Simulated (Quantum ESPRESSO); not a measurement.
A self-consistent single point of CaMoO₄ (I4_1/a, 12 atoms in the cell) with Quantum ESPRESSO.

Method: LDA (PZ)+U, GBRV 1.5 ultrasoft (LDA) pseudopotentials (plane waves; Quantum ESPRESSO).

```yaml
crystal:
  lattice:
    - [-2.61180, 2.61180, 5.71425]
    - [2.61180, -2.61180, 5.71425]
    - [2.61180, 2.61180, -5.71425]
  atoms:
    - { symbol: Ca, position: [0.75000, 0.25000, 0.50000] }
    - { symbol: Ca, position: [0.00000, 0.00000, 0.00000] }
    - { symbol: Mo, position: [0.25000, 0.75000, 0.50000] }
    - { symbol: Mo, position: [0.50000, 0.50000, 0.00000] }
    - { symbol: O, position: [0.57776, 0.98246, 0.89142] }
    - { symbol: O, position: [0.73246, 0.34104, 0.90470] }
    - { symbol: O, position: [0.09104, 0.68634, 0.10858] }
    - { symbol: O, position: [0.43634, 0.82776, 0.09530] }
    - { symbol: O, position: [0.17224, 0.26754, 0.60858] }
    - { symbol: O, position: [0.01754, 0.90896, 0.59530] }
    - { symbol: O, position: [0.65896, 0.56366, 0.39142] }
    - { symbol: O, position: [0.31366, 0.42224, 0.40470] }
```

Reference input (self-consistent single point, DFT, LDA (PZ), plane waves, GBRV 1.5 ultrasoft (LDA) pseudopotentials): ecutwfc = 40 Ry; ecutrho = 320 Ry; occupations = smearing; smearing = marzari-vanderbilt; degauss = 0.0036749 Ry; potentials = {Ca: ca_lda_v1.uspp.F.UPF, Mo: mo_lda_v1.uspp.F.UPF, O: o_lda_v1.2.uspp.F.UPF}; K_POINTS = automatic 5 5 5 0 0 0; conv_thr = 1e-09 Ry; mixing_beta = 0.3. This run's input differs from it in these lines:

```diff
@@ -45,2 +45,4 @@
    4.935586692     4.935586692   -10.798367508
+HUBBARD {ortho-atomic}
+U Mo-4d 4
```

The program printed (abridged):

```
     Self-consistent Calculation

     iteration #  1     ecut=    40.00 Ry     beta= 0.30

     =================== HUBBARD OCCUPATIONS ===================
     ------------------------ ATOM    3 ------------------------
     Tr[ns(  3)] =   2.41529
     eigenvalues:
       0.193  0.211  0.263  0.263  0.277
     ------------------------ ATOM    4 ------------------------
     Tr[ns(  4)] =   2.41529
     eigenvalues:
       0.193  0.211  0.263  0.263  0.277

     Number of occupied Hubbard levels =    4.8306

     negative rho (up, down):  2.489E-04 0.000E+00

     total energy              =    -686.44068617 Ry
   [... lines left out ...]
     estimated scf accuracy    <       0.48872891 Ry

     iteration #  3     ecut=    40.00 Ry     beta= 0.30

     negative rho (up, down):  5.280E-04 0.000E+00

     total energy              =    -687.49720351 Ry
     estimated scf accuracy    <       0.08243144 Ry

   [... 9 blocks of this kind left out ...]

     iteration # 13     ecut=    40.00 Ry     beta= 0.30

     negative rho (up, down):  6.613E-04 0.000E+00

     total energy              =    -687.50968589 Ry
     estimated scf accuracy    <          1.6E-09 Ry

     iteration # 14     ecut=    40.00 Ry     beta= 0.30

     negative rho (up, down):  6.613E-04 0.000E+00
     End of self-consistent calculation

     =================== HUBBARD OCCUPATIONS ===================
     ------------------------ ATOM    3 ------------------------
     Tr[ns(  3)] =   3.97419
     eigenvalues:
       0.378  0.394  0.402  0.402  0.411
     ------------------------ ATOM    4 ------------------------
     Tr[ns(  4)] =   3.97419
     eigenvalues:
       0.378  0.394  0.402  0.402  0.411

     Number of occupied Hubbard levels =    7.9484

     the Fermi energy is     9.6206 ev

!    total energy              =    -687.50968589 Ry
     estimated scf accuracy    <          3.5E-11 Ry
     smearing contrib. (-TS)   =      -0.00000000 Ry
     internal energy E=F+TS    =    -687.50968589 Ry

     Hubbard energy            =       0.70369174 Ry

     convergence has been achieved in  14 iterations

   [... lines left out ...]
     Total force =     0.025756     Total SCF correction =     0.000017
   [... lines left out ...]

     negative rho (up, down):  6.613E-04 0.000E+00
          total   stress  (Ry/bohr**3)                   (kbar)     P=      -41.58
  -0.00026629  -0.00000000   0.00000000          -39.17       -0.00        0.00
   0.00000000  -0.00026629   0.00000000            0.00      -39.17        0.00
   0.00000000   0.00000000  -0.00031531            0.00        0.00      -46.38

   JOB DONE.
```

The run converged in 14 iterations. Against the reference run the pressure goes from -4.45 to -4.16 GPa, the largest force goes from 0.172 to 0.234 eV/Å and the gap on the mesh goes from 3.416 to 3.519 eV.

The starting cell comes from a database of published, mostly measured structures (it also holds non-ambient and calculated ones), without a prior relaxation at this level. Spin polarisation is off. The U value is a test value. Mo is formally Mo(VI) with an empty 4d shell; the 4d occupations printed come from covalent mixing with O 2p. With a pressure of about -4 GPa the cell is away from its equilibrium volume at this level.

Cost on one core of a shared machine: roughly 6 min.
